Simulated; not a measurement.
Start of a relaxation of bcc Mo (1 1 1) on zinc-blende InAs (1 1 1) (film strained to the substrate, faces as cut), prepared with a machine-learned potential:

```yaml
crystal:
  lattice:
    - [4.37394, 0.00000, 0.02219]
    - [2.18697, 3.78794, 0.05556]
    - [1.57280, 0.95874, 23.91159]
  atoms:
    - { symbol: As, position: [0.05572, 0.17961, 0.00467] }
    - { symbol: As, position: [0.06635, 0.72605, 0.16183] }
    - { symbol: As, position: [0.38894, 0.00923, 0.31372] }
    - { symbol: As, position: [0.68482, 0.30596, 0.46518] }
    - { symbol: In, position: [0.73648, 0.40883, 0.12327] }
    - { symbol: In, position: [0.06402, 0.68772, 0.27607] }
    - { symbol: In, position: [0.35941, 0.98689, 0.42654] }
    - { symbol: In, position: [0.82240, 0.97977, 0.57399] }
    - { symbol: Mo, position: [0.13119, 0.29291, 0.65660] }
    - { symbol: Mo, position: [0.47128, 0.63188, 0.63207] }
    - { symbol: Mo, position: [0.44432, 0.60247, 0.74129] }
    - { symbol: Mo, position: [0.78671, 0.94792, 0.70100] }
    - { symbol: Mo, position: [0.76024, 0.91063, 0.82095] }
    - { symbol: Mo, position: [0.10244, 0.25643, 0.78018] }
    - { symbol: Mo, position: [0.07753, 0.21803, 0.89732] }
    - { symbol: Mo, position: [0.41813, 0.56406, 0.86110] }
    - { symbol: Mo, position: [0.39402, 0.52367, 0.97669] }
    - { symbol: Mo, position: [0.73339, 0.86695, 0.94687] }
```

These are PBE (plane waves to 420 eV, PAW) values and carry that method's errors. Scalar-relativistic, without spin–orbit coupling; the runs are not spin-polarised. Its k-point mesh 8×8×1, Fermi–Dirac width 0.05 eV.

Held fixed: cell quantities a, b, gamma; free forces relaxed under 0.04 eV/Å.

Task: What does it relax into, and how much energy is released?

Result: The energy falls by 0.829 eV, and the end has space group P1.

```yaml
crystal:
  lattice:
    - [4.37194, 0.00397, -0.13411]
    - [2.18729, 3.78730, 0.08100]
    - [0.72113, 1.61865, 23.39286]
  atoms:
    - { symbol: As, position: [0.21123, 0.13643, 0.01589] }
    - { symbol: As, position: [0.92368, 0.71558, 0.15265] }
    - { symbol: As, position: [0.30886, 0.94706, 0.30572] }
    - { symbol: As, position: [0.69350, 0.17714, 0.45872] }
    - { symbol: In, position: [0.57667, 0.40953, 0.11169] }
    - { symbol: In, position: [0.96266, 0.63961, 0.26698] }
    - { symbol: In, position: [0.34737, 0.86967, 0.42044] }
    - { symbol: In, position: [0.73016, 0.09944, 0.57260] }
    - { symbol: Mo, position: [0.09233, 0.37490, 0.65930] }
    - { symbol: Mo, position: [0.41829, 0.72312, 0.63720] }
    - { symbol: Mo, position: [0.45390, 0.65140, 0.74431] }
    - { symbol: Mo, position: [0.77392, 0.01162, 0.70434] }
    - { symbol: Mo, position: [0.81466, 0.92954, 0.82654] }
    - { symbol: Mo, position: [0.13417, 0.29076, 0.78504] }
    - { symbol: Mo, position: [0.17338, 0.21201, 0.90274] }
    - { symbol: Mo, position: [0.49443, 0.57004, 0.86590] }
    - { symbol: Mo, position: [0.53282, 0.49303, 0.98087] }
    - { symbol: Mo, position: [0.85535, 0.84813, 0.94842] }
```
